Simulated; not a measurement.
# Effect of Se on a C site, symmetric start on C

Consider a 24-atom supercell of C in the graphite type structure (space group P6_3/mmc, No. 194; a = 2.4583 Å, c = 6.5635 Å; layered, stacked along the Cartesian z axis) at its relaxed geometry.

The change: one C atom is replaced by Se, atoms relaxed at fixed cell.

Method: PBEsol-D3(BJ), PAW, 420 eV (no spin-orbit coupling). k-mesh 7×7×7 (Γ-centred); smearing 0.05 eV (Fermi–Dirac).

| quantity | base | changed | shift |
|---|---|---|---|
| energy gained by relaxation | – | 8.94 eV | – |
| largest displacement of a host atom from its site in the perfect cell | – | 0.77 Å | – |
| shift of the substituted atom off its lattice site | – | 0.63 Å | – |

Final structure:

```yaml
crystal:
  lattice:
    - [3.68742, -2.12893, -6.56348]
    - [-3.68742, 6.38680, 0.00000]
    - [3.68742, -2.12893, 6.56348]
  atoms:
    - { symbol: Se, position: [0.94768, 0.07268, 0.19768] }
    - { symbol: C, position: [0.95104, 0.42223, 0.20104] }
    - { symbol: C, position: [0.95104, 0.72985, 0.20104] }
    - { symbol: C, position: [0.45561, 0.08061, 0.70561] }
    - { symbol: C, position: [0.45083, 0.39681, 0.70083] }
    - { symbol: C, position: [0.45083, 0.75485, 0.70083] }
    - { symbol: C, position: [0.54872, 0.92422, 0.29973] }
    - { symbol: C, position: [0.54952, 0.25778, 0.29940] }
    - { symbol: C, position: [0.54952, 0.59115, 0.29940] }
    - { symbol: C, position: [0.04973, 0.92422, 0.79872] }
    - { symbol: C, position: [0.04940, 0.25778, 0.79952] }
    - { symbol: C, position: [0.04940, 0.59115, 0.79952] }
    - { symbol: C, position: [0.13750, 0.46379, 0.38750] }
    - { symbol: C, position: [0.12490, 0.74990, 0.37490] }
    - { symbol: C, position: [0.13750, 0.06122, 0.38750] }
    - { symbol: C, position: [0.62368, 0.40965, 0.87368] }
    - { symbol: C, position: [0.55162, 0.67662, 0.80162] }
    - { symbol: C, position: [0.62368, 0.08771, 0.87368] }
    - { symbol: C, position: [0.88308, 0.25805, 0.63302] }
    - { symbol: C, position: [0.88317, 0.59128, 0.63268] }
    - { symbol: C, position: [0.88317, 0.92457, 0.63268] }
    - { symbol: C, position: [0.38302, 0.25805, 0.13308] }
    - { symbol: C, position: [0.38268, 0.59128, 0.13317] }
    - { symbol: C, position: [0.38268, 0.92457, 0.13317] }
```

The cell is small, so the values are those of an ordered compound at a high defect concentration; dilute-limit values will differ. A case with no gap was solved on a k-mesh chosen for an insulator, which is coarse for it. Both displacements are measured against the pure carbon layers and are mostly a slide of the whole Se-containing layers over them; within its own layer Se hardly moves. Symmetry held Se in the carbon plane, with C–Se bonds of only 1.69 Å. This relaxation could not reach positions out of the plane, where the large Se atom is expected to lie lower in energy, so the structure is probably a saddle and the energy gained is that of the in-plane relaxation only. All final runs are without spin polarisation. The defect cell is not spin-polarised.
